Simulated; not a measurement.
The starting structures come from a database of crystals and need not be the phases stable at ambient conditions.

 Where the default PAW files enter, the runs use the earlier of the program's two default sets.

**Evanescent states of ScTa(PbO₃)₂ (Fm-3m, not sure to be the ambient phase, 10 atoms a cell, 13.8 Å³ an atom, -5 GPa at this level) along the normal of (110)**

These are r2SCAN (plane waves, PAW) values and carry that method's errors.

The gap is the functional's own. No spin-orbit coupling. Mid-gap values are interpolated on the energy grid.

Energies count from the valence-band top; κ is the least over a 6×4 mesh across the current.

```csv
E (eV),κ (1/Å),where
0.07,0.088,off Γ
0.23,0.142,off Γ
0.38,0.172,off Γ
0.53,0.193,off Γ
0.68,0.207,off Γ
0.82,(withheld),off Γ
0.97,(withheld),off Γ
1.12,(withheld),off Γ
1.27,(withheld),off Γ
1.43,(withheld),off Γ
1.57,(withheld),off Γ
1.73,(withheld),off Γ
1.88,(withheld),off Γ
2.02,(withheld),off Γ
2.17,(withheld),off Γ
2.33,0.196,off Γ
2.48,0.180,off Γ
2.62,0.160,off Γ
2.77,0.134,off Γ
2.92,0.095,off Γ
```

Task: Fill in the missing entries.

Result: 
- 0.82, κ (1/Å): 0.218
- 0.97, κ (1/Å): 0.226
- 1.12, κ (1/Å): 0.231
- 1.27, κ (1/Å): 0.234
- 1.43, κ (1/Å): 0.234
- 1.57, κ (1/Å): 0.233
- 1.73, κ (1/Å): 0.230
- 1.88, κ (1/Å): 0.225
- 2.02, κ (1/Å): 0.218
- 2.17, κ (1/Å): 0.208
